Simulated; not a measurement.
A structure of (SnTe)6/(GeTe)6 rock salt (001) superlattice on SnTe +2.0% (GeTe held in this type, which need not be the stable form) off equilibrium:

```xyz
24
Lattice="4.6232 0.0000 0.0000 0.0000 4.6232 0.0000 0.0000 0.0000 35.8816" Properties=species:S:1:pos:R:3 pbc="T T T"
Sn     0.0000     0.0000     0.0000
Te     2.3116     2.3116     0.0000
Sn     2.3116     2.3116     3.1601
Te     0.0000     0.0000     3.1601
Sn     0.0000     0.0000     6.3203
Te     2.3116     2.3116     6.3203
Sn     2.3116     2.3116     9.4804
Te     0.0000     0.0000     9.4804
Sn     0.0000     0.0000    12.6405
Te     2.3116     2.3116    12.6405
Sn     2.3116     2.3116    15.8006
Te     0.0000     0.0000    15.8006
Ge     0.0000     0.0000    18.7908
Te     2.3116     2.3116    18.7908
Ge     2.3116     2.3116    21.6109
Te     0.0000     0.0000    21.6109
Ge     0.0000     0.0000    24.4310
Te     2.3116     2.3116    24.4310
Ge     2.3116     2.3116    27.2512
Te     0.0000     0.0000    27.2512
Ge     0.0000     0.0000    30.0713
Te     2.3116     2.3116    30.0713
Ge     2.3116     2.3116    32.8914
Te     0.0000     0.0000    32.8914
```

Computed with PBE (plane waves to 420 eV, PAW). Scalar-relativistic, without spin–orbit coupling. Its k-point mesh 7×7×1, Fermi–Dirac width 0.01 eV.

Task: What forces act on the atoms (eV/Å, in the order given), and what is the pressure?

Result: 
```
atom     Fx     Fy      Fz
----  -----  -----  ------
Sn1   0.000  0.000   0.356
Te2   0.000  0.000   0.055
Sn3   0.000  0.000   0.031
Te4   0.000  0.000   0.093
Sn5   0.000  0.000  -0.026
Te6   0.000  0.000  -0.002
Sn7   0.000  0.000   0.026
Te8   0.000  0.000   0.002
Sn9   0.000  0.000  -0.031
Te10  0.000  0.000  -0.093
Sn11  0.000  0.000  -0.356
Te12  0.000  0.000  -0.055
Ge13  0.000  0.000  -0.331
Te14  0.000  0.000  -0.093
Ge15  0.000  0.000  -0.051
Te16  0.000  0.000  -0.170
Ge17  0.000  0.000   0.074
Te18  0.000  0.000   0.042
Ge19  0.000  0.000  -0.074
Te20  0.000  0.000  -0.042
Ge21  0.000  0.000   0.051
Te22  0.000  0.000   0.170
Ge23  0.000  0.000   0.331
Te24  0.000  0.000   0.093
```

Pressure: -1.21 GPa.
